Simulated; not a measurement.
Surface energy of the (100) surface of rock-salt NbC in its 1x1 cell (cut with top plane C + Nb, bottom plane C + Nb), outermost plane spacing 2.24 Å in the ideal cut, worked from total energies, which count from the potentials' own zero.

Calculation: PBE (plane waves to 420 eV, PAW).

Set-up: 14 atoms, C7Nb7, 13.5 Å thick at the start; mesh 12x12x1; 0.1 eV smearing; dipole correction on; all atoms relaxed; start symmetry kept, larger cells not searched; no spin, no spin-orbit, no U.

```
quantity                                              value
-------------------------------------------  --------------
slab, C7Nb7                                  -33628.4143 eV
bulk cell, CNb, on the slab's in-plane mesh   -4804.3137 eV
area of one face                                  10.059 Å²
```

Q: What surface energy follows, as the mean over the slab's two faces?

A: the slab holds N = 7 bulk cells, so E(slab) − N·E(bulk) = 1.782 eV. Divided by 2A = 20.12 Å² this is 88.6 meV/Å², and with 1 eV/Å² = 16.02 J/m², γ = 1.42 J/m².
